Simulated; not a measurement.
## LiC (Immm, No. 71; structure not from a measured cell): equilibrium volume per atom by level of theory

No measured value is used here.

```json
[
 {"level (code)": "LDA", "value (Å³/atom)": "10.78"},
 {"level (code)": "PBE", "value (Å³/atom)": "[?]"},
 {"level (code)": "PBEsol", "value (Å³/atom)": "11.39"},
 {"level (code)": "PBE-D3(BJ)", "value (Å³/atom)": "[?]"},
 {"level (code)": "PBE-D4", "value (Å³/atom)": "11.42"},
 {"level (code)": "HSE06", "value (Å³/atom)": "11.60"}
]
```

**Question.** Fill in the missing entries.

**Answer.** 
- PBE, value (Å³/atom): 11.76
- PBE-D3(BJ), value (Å³/atom): 11.09

LDA, PBE, PBEsol, PBE-D3(BJ), PBE-D4, HSE06: the relaxation could not lower the start's symmetry, so the cell can be a saddle point above a distorted one. K meshes differ between the levels. The program's density-functional and Hartree–Fock values are scalar-relativistic unless marked +SOC, with PAW data made under PBE.
